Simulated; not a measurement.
Results of LDA (plane waves, PAW) for antifluorite Li2S.

Numerical settings: plane-wave cutoff 520 eV, 10×10×10 k mesh, Fermi–Dirac smearing 0.01 eV, scalar-relativistic PAW data made under PBE.

Cell (relaxed at this level):

```
CELL_PARAMETERS angstrom
      0.00000     2.78349     2.78349
      2.78349     0.00000     2.78349
      2.78349     2.78349     0.00000
ATOMIC_POSITIONS crystal
  Li 0.25000 0.25000 0.25000
  Li 0.75000 0.75000 0.75000
  S  0.00000 0.00000 0.00000
```

Estimate the bulk modulus B0, band gap, smallest direct gap on the k points sampled and pressure derivative B′ of the bulk modulus that the calculation returns.


- bulk modulus B0: 46.1 GPa
- band gap: 3.12 eV (indirect)
- smallest direct gap on the k points sampled: 4.42 eV
- pressure derivative B′ of the bulk modulus: 3.9

The computed numbers hold no vibrational or temperature effects.
